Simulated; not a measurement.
Levels about the gap of amorphous Si₃₀N₄₀H₆ (76 atoms in a cell of 820 Å³, 2.85 g/cm³; zone centre alone, so wide bands show as single levels with stretches between that a denser mesh fills), at the geometry that PBE relaxed, where it gives -0.4 GPa on a denser mesh. The participation number counts the atoms over which a state spreads; weights are charges in smoothed Voronoi cells. The levels come from a single point, so bond lengths are those of that geometry. Method of the levels: PBE, scalar-relativistic without spin-orbit coupling. Sampling: the zone centre alone; Fermi-Dirac width 0.02 eV; no spin polarisation. The usual formal charges leave 6 electrons over, so the level spacing at the Fermi energy parts defect or band states and needn't be the band gap. At PBE the levels at the filled edge of the gap are localised (band-tail or defect states), and the nearest spread-out levels lie 2.5 eV apart at the zone centre.

The cell was made by melting and quenching with the CHGNet potential and then relaxed with DFT. N atoms were pushed apart under 1.9 Å during the dynamics, to hinder bonds among them. The hot cell started wider than the set density and was brought back towards it in steps. It is the lowest in DFT energy of 2 quenches. It is a model cell: composition and starting density were chosen by hand, and all elements were melted together. No dispersion term was used. Its density started from a set value of 2.85 and ended at 2.85 g/cm³. The simulated quench (nominally 500 K/ps over its main leg) is rapid and tends to freeze in more defects than a deposited or slowly cooled glass has. One small periodic cell is one sample of the glass; other quenches scatter about these values. The volume was held where the preparation left it, at a PBE pressure of -0.4 GPa (tension). Stress components on the final sampling reach 7.1 GPa.

```
E - E(highest filled), eV  filling  participation number        largest on  weight N  weight Si  weight H
-------------------------  -------  --------------------  ----------------  --------  ---------  --------
-1.06                       filled                  21.5   N, 3 neighbours      0.85       0.13      0.02
-0.97                       filled                  29.2   N, 3 neighbours      0.83       0.15      0.03
-0.90                       filled                  16.2   N, 3 neighbours      0.86       0.13      0.01
-0.58                       filled                   9.4   N, 3 neighbours      0.82       0.14      0.03
-0.52                       filled                  11.5   N, 3 neighbours      0.81       0.14      0.05
-0.29                       filled                  18.0   N, 3 neighbours      0.67       0.31      0.02
0.00                        filled                   9.7  Si, 4 neighbours      0.53       0.44      0.04
2.22                         empty                  15.3  Si, 4 neighbours      0.46       0.49      0.05
2.60                         empty                  30.6  Si, 4 neighbours      0.40       0.55      0.06
2.80                         empty                  34.5  Si, 4 neighbours      0.47       0.51      0.02
2.83                         empty                  37.0  Si, 4 neighbours      0.41       0.56      0.02
2.91                         empty                  25.5  Si, 4 neighbours      0.42       0.55      0.03
3.12                         empty                  34.2  Si, 4 neighbours      0.42       0.54      0.03
3.14                         empty                  25.2  Si, 4 neighbours      0.40       0.56      0.04
```

Most localised among these is the filled level at -0.58 eV, on a N atom, which has 3 neighbours (Si 1.73 Å, Si 1.82 Å, Si 2.01 Å).
